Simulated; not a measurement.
```
CELL_PARAMETERS angstrom
      4.60869     0.00000     0.00000
      0.00000     7.49961     0.00000
      0.00000     0.00000    22.37180
ATOMIC_POSITIONS crystal
  Cd 0.00000 0.01080 0.00099
  Se 0.00000 0.37734 0.00388
  Cd 0.50000 0.51117 0.05416
  Se 0.50000 0.87893 0.05092
  Cd 0.50000 0.01104 0.16277
  Se 0.50000 0.37937 0.16608
  Cd 0.00000 0.51065 0.21592
  Se 0.00000 0.87899 0.21214
  Cd 0.00000 0.01065 0.32413
  Se 0.00000 0.37899 0.32791
  Cd 0.50000 0.51104 0.37728
  Se 0.50000 0.87937 0.37397
  Cd 0.50000 0.01117 0.48589
  Se 0.50000 0.37893 0.48913
  Cd 0.00000 0.51080 0.53906
  Se 0.00000 0.87734 0.53617
  Mg 0.00000 0.98326 0.64652
  Te 0.00000 0.36083 0.65640
  Mg 0.50000 0.48927 0.71413
  Te 0.50000 0.86435 0.70716
  Mg 0.50000 0.98927 0.82592
  Te 0.50000 0.36435 0.83289
  Mg 0.00000 0.48326 0.89353
  Te 0.00000 0.86083 0.88365
```

All values below come from PBE (plane waves to 420 eV, PAW). Scalar-relativistic, without spin–orbit coupling; with elements this heavy it can move edges by tenths of an eV. Its k-point mesh 5×3×1, Fermi–Dirac width 0.01 eV.

Q: This cell holds two materials in layers. Name them, and give its gap.

A: A (10-10) superlattice of 4 layers of CdSe and 2 of MgTe (both in the wurtzite type), in-plane lattice that of MgTe; the cell holds Cd8Se8Mg4Te4 (MgTe held in this type, which need not be the stable form).
strain of bulk CdSe held on this lattice, in plane and along the normal: +5.14 and +4.82 %, then -4.85 %
PBE gap of the superlattice over the mesh and listed points off it: 0.67 eV
